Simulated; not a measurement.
PBE against PBEsol: TeO2

Base system: TeO$_{2}$ (space group P2_12_12_1, No. 19; a = 4.996 Å, b = 4.999 Å, c = 7.653 Å).

(Cell as relaxed with PBE.)

Levels (PAW, earlier PAW set): PBE (420 eV, no spin-orbit coupling); PBEsol (420 eV, no spin-orbit coupling).

Each level relaxes its own structure.

```csv
quantity,PBE,PBEsol
volume per atom,15.93 Å³,(withheld)
space group,P2_12_12_1 (No. 19),(withheld)
band gap,2.90 eV,(withheld)
gap character,"indirect, Y–Γ (60 % along) → k = (0.167, 1/3, 0) in the run's primitive reciprocal basis",(withheld)
```

Task: What does PBEsol give?

Result: 
- volume per atom, PBEsol: 14.56 Å³
- space group, PBEsol: P2_12_12_1 (No. 19)
- band gap, PBEsol: 2.97 eV
- gap character, PBEsol: indirect, k = (1/3, 0, 1/4) in the run's primitive reciprocal basis → k = (0.167, 1/3, 0) in the run's primitive reciprocal basis

PBE's volume per atom lies 1.37 Å³ above PBEsol's (9.4 %); PBE's band gap lies 0.07 eV below PBEsol's; they disagree on the gap character; the two agree on the space group. Neither level is exact; PBEsol is the comparison here, not a measurement.

Spin-orbit coupling, missing from the scalar runs, can matter with Te. No phonon test of stability was made.
